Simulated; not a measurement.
## ZrSe2: stress against strain

ZrSe2 (1T layered, P-3m1, 22.586 Å³/atom at rest, c along z) under an equal strain ε in the (0001) plane with the normal axis free, as in a coherent film. PBEsol-D3(BJ) in a plane-wave DFT program (PAW, default set), 420 eV, 18×18×10 Γ-centred mesh, Fermi-Dirac smearing 0.10 eV; ions are relaxed within the symmetry of each cell. Stress is positive for a compressed cell.

Here s stands for strain and y for stress xx.

| strain (%) | stress xx (GPa) |
|---|---|
| -3.00 | ? |
| -1.50 | 2.03 |
| -1.00 | 1.34 |
| -0.50 | 0.66 |
| 0.00 | 0.00 |
| 0.50 | -0.65 |
| 1.00 | -1.29 |
| 1.50 | -1.91 |

The 7 complete rows are fitted with a straight line, y against s. Means: s 0, y 0.026. About the means, the sum of products is -9.1950 and the sum of squares of s is 7.0000; the slope is their ratio. Least squares gives y = 0.026 - 1.3136·s. Residuals (row less fit): 0.034, 0.000, -0.023, -0.026, -0.019, -0.002, 0.034; standard error 0.028 (degrees of freedom: 5). The slope gives the biaxial elastic modulus of this plane = 131 ± 1.1 GPa.

Task: Estimate the missing y (s = -3.00); what did the run itself give?

Result: y = 0.026 - 1.3136 × (-3.0) = 3.967 GPa. The calculation gives 4.19 GPa, 0.223 GPa above the prediction (3.7 % of the range of y in the table). The row lies outside the fitted rows, so this is an extrapolation. From the scatter of the fitted rows alone, a prediction at this place has a standard error of 0.043 GPa, so the miss is 5.2 times that.

One order more, fitted to all 13 runs of the series, follows each within 0.01, so the miss is the next term of a smooth law. This level leaves no gap over 0.05 eV at strain -3.00, -1.50, -1.00, -0.50, 0.00, 0.50, 1.00, 1.50, where the mesh may be coarse. Rows are the converged runs of the series near zero and its far end; series whose fitted rows scatter by over a few per cent of the range, as at a crossing or softening among them, aren't shown in this form. Most that stay on the fit to the last digits aren't either.
